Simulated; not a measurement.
Start from SrTe in the rock salt structure (space group Fm-3m, No. 225; a = 6.6067 Å). Axes: x, y, z lie along the cube axes.

Level of theory: plane-wave PAW DFT at the PBEsol level (unnamed code 420 eV), no spin-orbit coupling.

Strains are applied to the cell and any free atomic positions relax; under biaxial strain the out-of-plane vector relaxes too.

One change was made to it. Results:

The energy rises by 5.4 meV/atom; the shortest interatomic distance increases by 0.025 Å (3.303 Å → 3.328 Å); the electron mass becomes 1.3 mₑ along k, 0.25 mₑ across (at X) (base: 1.3 mₑ along k, 0.24 mₑ across (at X)).

Problem. Which change produced these results?
(A) biaxial strain −2.50 %, plane normal [111], relaxed out of plane
(B) biaxial strain +1.25 %, plane normal [111], relaxed out of plane
(C) biaxial strain −1.25 %, plane normal [111], relaxed out of plane
(D) biaxial strain +2.08 %, plane normal [111], relaxed out of plane

Solution. D, biaxial strain +2.08 %, plane normal [111], relaxed out of plane. For comparison, the energy relative to the base in the other runs: biaxial strain −2.50 %, plane normal [111], relaxed out of plane gives +8.4 meV/atom; biaxial strain +1.25 %, plane normal [111], relaxed out of plane gives +2.0 meV/atom; biaxial strain −1.25 %, plane normal [111], relaxed out of plane gives +2.1 meV/atom.

With Te present, leaving out spin-orbit coupling can change the band edges. The levels and masses belong to the bands next to the band gap. Masses are band curvatures over ±0.01 Å⁻¹ around the edge. Along k means along the line from Γ to the band edge. No phonon test of stability was made.
